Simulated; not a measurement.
## Trends in Ta wires along [100]

Levels: PBE (plane waves to 420 eV, PAW). Each body is periodic along its axis alone, with about 11 Å of vacuum beside it. Idealised models, cut from the bulk lattice. Each keeps the symmetry and period of its start, and lower forms weren't sought. No spin–orbit coupling.

| atoms a period | period (Å) | width (Å) | energy over the bulk (meV/atom) | ideal conductance (e²/h) |
|---|---|---|---|---|
| 5 | 3.13 | 4.2 | 2493 | – |
| 9 | 2.97 | 6.6 | 1425 | 20 |
| 21 | 3.21 | 10.2 | 972 | – |

The energy over the bulk goes from 2493 to 972 meV/atom as the share of surface atoms falls. Spread over a cylinder 2.5 Å wider than the nuclei (energy × atoms / period / circumference), it is a surface energy of 3.0 J/m² for the thinnest wire and 2.6 J/m² for the thickest; edges and the choice of radius enter both.
